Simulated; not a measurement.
Consider a 16-atom cell of (Zn,Cd)Se started in the zinc blende structure, site fractions Zn 0.625, Cd 0.375, short-range order -0.07 among the nearest mixed sites of the first mixed sublattice (0 is random, a negative value favours unlike neighbours) but -0.6 in the second shell, so that the small cell is partly ordered and no random alloy, space group Cm at the end. Its start:

```xyz
16
Lattice="0.0051 5.9211 5.9214 5.9228 0.0043 5.9222 5.9229 5.9220 0.0042" Properties=species:S:1:pos:R:3 pbc="T T T"
Cd     0.0170     0.0245    -0.0074
Zn     2.9417     2.9346    -0.0207
Zn     2.9622    -0.0021     2.9544
Cd     5.9668     2.9719     3.0093
Zn    -0.0026     2.9525     2.9420
Cd     2.9555     5.9431     2.9947
Zn     2.9616     2.9653     5.9327
Zn     5.9147     5.9237     5.9207
Se     1.5453     1.5341     1.5470
Se     4.3560     4.3436     1.4015
Se     4.2857     1.4887     4.4380
Se     7.4772     4.5309     4.5174
Se     1.4691     4.2823     4.4322
Se     4.5186     7.4642     4.5000
Se     4.4491     4.4482     7.4062
Se     7.3958     7.4034     7.2599
```

The mixing enthalpy is taken against the end members in the zinc blende type (which need not be the stable form of CdSe), relaxed in the same cell and mesh.

Values marked by level come from PBE (plane waves to 420 eV, PAW); PBE with spin-orbit coupling (plane waves to 420 eV, PAW). Geometries and values that name no level are of the first. Values not marked SOC have no spin–orbit coupling; PBE gaps are too small against experiment. Its k-point mesh 4×4×4, Fermi–Dirac width 0.01 eV.

```
end member  weight  volume per atom (Å³)  PBE gap (eV)
----------  ------  --------------------  ------------
ZnSe         0.625                 23.56          1.15
CdSe         0.375                 29.73          0.49
```

Task: Predict the alloy's volume, bond lengths, mixing enthalpy and gap.

Result: The volume per atom comes out as 25.79 Å³, the Se–Zn bonds (within 1.22 times the sum of covalent radii) is 2.514 Å on average, from 2.451 to 2.553 (20) and the Cd–Se bonds (within 1.22 times the sum of covalent radii) is 2.639 Å on average, from 2.624 to 2.653 (12). The mixing enthalpy per site of the mixed sublattice is 44 meV and the departure of the mean lattice parameter from Vegard's line comes out as under 0.15 %, inside the noise of the relaxations. The PBE gap over the mesh and listed points off it is 0.73 eV and the PBE+SOC gap over the mesh and listed points off it comes out as 0.61 eV. The gap bowing from this cell (PBE) is 0.7 eV.
